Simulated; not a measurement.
# A computed series for LiTaS2: pressure series

Take LiTaS$_{2}$ (space group P6_3/mmc, No. 194; a = 3.3568 Å, c = 12.9598 Å; a cell from a computed database, its experimental status unchecked) as the base.

Cell and atoms are relaxed at each pressure.

Method: PBE (plane waves to 420 eV, PAW, no spin-orbit coupling), earlier PAW set.

Candidates:
(a) pressure 22.5 GPa
(b) pressure 9 GPa
(c) pressure 0.9 GPa

For the base:

Width of the top valence band: 1.66 eV

Problem. Order them by width of the top valence band, lowest first.

Solution. (c) pressure 0.9 GPa (1.67 eV), (b) pressure 9 GPa (1.77 eV), (a) pressure 22.5 GPa (1.92 eV)

With Ta present, leaving out spin-orbit coupling can change the band edges. The levels and masses belong to the bands next to the band gap. Load acts through the strain it causes; cell and atoms are relaxed under it. Whether these cells are dynamically stable was not tested. No other phases were tried under pressure.

The program is a code for electronic structure.
